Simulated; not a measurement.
Consider a 64-atom cell of (Al,Mg,Zr)N started in the wurtzite structure, site fractions Al 0.875, Mg 0.062, Zr 0.062, short-range order -0.10 in the first shell of the mixed sites (0 is random, a negative value favours unlike neighbours), space group P1 at the end. Its start:

```yaml
crystal:
  lattice:
    - [1.58529, -8.24523, -5.06811]
    - [-1.58513, 8.24484, -5.06743]
    - [7.93374, 2.75004, 5.06775]
  atoms:
    - { symbol: Mg, position: [0.58699, 0.25267, 0.33490] }
    - { symbol: Al, position: [0.34150, 0.37310, 0.20497] }
    - { symbol: Al, position: [0.83296, 0.87257, 0.21312] }
    - { symbol: Al, position: [0.33333, 0.88095, 0.71455] }
    - { symbol: Al, position: [0.58989, 0.49969, 0.58679] }
    - { symbol: Al, position: [0.08584, 0.99950, 0.58441] }
    - { symbol: Zr, position: [0.34432, 0.63269, 0.46110] }
    - { symbol: Al, position: [0.83144, 0.12085, 0.45567] }
    - { symbol: Al, position: [0.07997, 0.75600, 0.33419] }
    - { symbol: Al, position: [0.57980, 0.99739, 0.08428] }
    - { symbol: Al, position: [0.33136, 0.12615, 0.95681] }
    - { symbol: Al, position: [0.57901, 0.74593, 0.83520] }
    - { symbol: Al, position: [0.08711, 0.25201, 0.82648] }
    - { symbol: Al, position: [0.83652, 0.37802, 0.71034] }
    - { symbol: Al, position: [0.08027, 0.50438, 0.07569] }
    - { symbol: Mg, position: [0.83495, 0.62884, 0.95599] }
    - { symbol: Al, position: [0.17144, 0.99669, 0.17220] }
    - { symbol: Zr, position: [0.92286, 0.13041, 0.04163] }
    - { symbol: Al, position: [0.41414, 0.62272, 0.04212] }
    - { symbol: Al, position: [0.91785, 0.62523, 0.54469] }
    - { symbol: Al, position: [0.16927, 0.24542, 0.42452] }
    - { symbol: Al, position: [0.67475, 0.74954, 0.41546] }
    - { symbol: Al, position: [0.90987, 0.37436, 0.29318] }
    - { symbol: Al, position: [0.41395, 0.87701, 0.28694] }
    - { symbol: Al, position: [0.66314, 0.49725, 0.16225] }
    - { symbol: Al, position: [0.16649, 0.74951, 0.91480] }
    - { symbol: Al, position: [0.91377, 0.87014, 0.78405] }
    - { symbol: Al, position: [0.16049, 0.49729, 0.66868] }
    - { symbol: Al, position: [0.66932, 0.00720, 0.66534] }
    - { symbol: Al, position: [0.41769, 0.12431, 0.54218] }
    - { symbol: Al, position: [0.65842, 0.25278, 0.91531] }
    - { symbol: Al, position: [0.41602, 0.37330, 0.79289] }
    - { symbol: N, position: [0.38582, 0.04877, 0.33730] }
    - { symbol: N, position: [0.16395, 0.19210, 0.22513] }
    - { symbol: N, position: [0.63942, 0.68298, 0.20632] }
    - { symbol: N, position: [0.14710, 0.68671, 0.70819] }
    - { symbol: N, position: [0.39541, 0.31036, 0.58624] }
    - { symbol: N, position: [0.89754, 0.81093, 0.58126] }
    - { symbol: N, position: [0.13410, 0.42428, 0.45937] }
    - { symbol: N, position: [0.63462, 0.92449, 0.45546] }
    - { symbol: N, position: [0.89234, 0.56126, 0.33541] }
    - { symbol: N, position: [0.39148, 0.80665, 0.08189] }
    - { symbol: N, position: [0.14029, 0.93364, 0.95742] }
    - { symbol: N, position: [0.38589, 0.55524, 0.83234] }
    - { symbol: N, position: [0.89424, 0.05781, 0.81508] }
    - { symbol: N, position: [0.64502, 0.18729, 0.71102] }
    - { symbol: N, position: [0.89004, 0.32565, 0.08598] }
    - { symbol: N, position: [0.62989, 0.42618, 0.95571] }
    - { symbol: N, position: [0.46994, 0.31036, 0.15220] }
    - { symbol: N, position: [0.21888, 0.42702, 0.04058] }
    - { symbol: N, position: [0.71624, 0.92304, 0.04325] }
    - { symbol: N, position: [0.22930, 0.93627, 0.54634] }
    - { symbol: N, position: [0.49015, 0.55390, 0.41104] }
    - { symbol: N, position: [0.97627, 0.05713, 0.42024] }
    - { symbol: N, position: [0.21600, 0.68785, 0.27967] }
    - { symbol: N, position: [0.73538, 0.17572, 0.28789] }
    - { symbol: N, position: [0.98259, 0.82377, 0.18075] }
    - { symbol: N, position: [0.47549, 0.05976, 0.91989] }
    - { symbol: N, position: [0.22392, 0.18260, 0.78741] }
    - { symbol: N, position: [0.48943, 0.83049, 0.68686] }
    - { symbol: N, position: [0.97232, 0.30482, 0.66263] }
    - { symbol: N, position: [0.74025, 0.44819, 0.55836] }
    - { symbol: N, position: [0.98815, 0.55838, 0.91140] }
    - { symbol: N, position: [0.71385, 0.69247, 0.77663] }
```

These are PBE (plane waves to 420 eV, PAW) values and carry that method's errors. Spin–orbit coupling is left out; PBE gaps are too small against experiment. Its k-point mesh 3×3×3, Fermi–Dirac width 0.01 eV.

Task: Predict the alloy's volume, bond lengths and gap.

Result: The volume per atom comes out as 11.06 Å³, the Al–N bonds is 1.914 Å on average, from 1.826 to 2.000 (112) and the shortest N–Zr bond is 2.050 Å (each Zr has four bonded N neighbours; a fifth N, along the wurtzite c axis, lies at about 3.0 Å and is not bonded). The Mg–N bonds comes out as 2.061 Å on average, from 2.045 to 2.082 (8). The PBE gap over the mesh and listed points off it comes out as 3.46 eV.
